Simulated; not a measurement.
For ZrSeS (P3m1, No. 156, 3 atoms in the cell; start mp-1215215), PBE (plane waves, PAW) gives:

| Quantity | Value |
|---|---|
| equilibrium lattice constant a | 3.741 Å |
| lattice parameter c | 6.867 Å |

What does r²SCAN+rVV10 (PAW) give for the same quantities?


- lattice constant a: 3.731 Å (falls by 0.3 %)
- lattice parameter c: 6.030 Å (decreases by 12 %)

Changes are worked out from the printed values.

Unless a cell is named, each level is at its own relaxed cell (PBE 27.74, r²SCAN+rVV10 24.23 Å³/atom).

Caveats: the relaxation could not lower the start's symmetry, so the cell can be a saddle point above a distorted one (PBE). The program's density-functional and Hartree–Fock values are scalar-relativistic unless marked +SOC, with PAW data made under PBE.

A start named mp-… is a Materials Project structure, which need not be a measured phase.
